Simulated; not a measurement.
Take BN in the zinc blende structure (space group F-43m, No. 216; a = 3.6057 Å) as the base.

Perturbation: every B is replaced by Ga; the structure is relaxed again.

Levels (PAW): PBEsol (420 eV, no spin-orbit coupling); r2SCAN (500 eV, without spin-orbit coupling); HSE06 (420 eV, scalar-relativistic without spin-orbit coupling).

At the geometry relaxed with PBEsol, these levels gave the following band gaps, in shuffled order: (a) 3.00 eV, (b) 2.17 eV, (c) 1.70 eV.

### Question
Match each gap to its level.

### Answer
(a) HSE06; (b) r2SCAN; (c) PBEsol.

Single points use the geometry relaxed with PBEsol. No phonon test of stability was made. This is not the structure that GaN has at room temperature and ambient pressure.
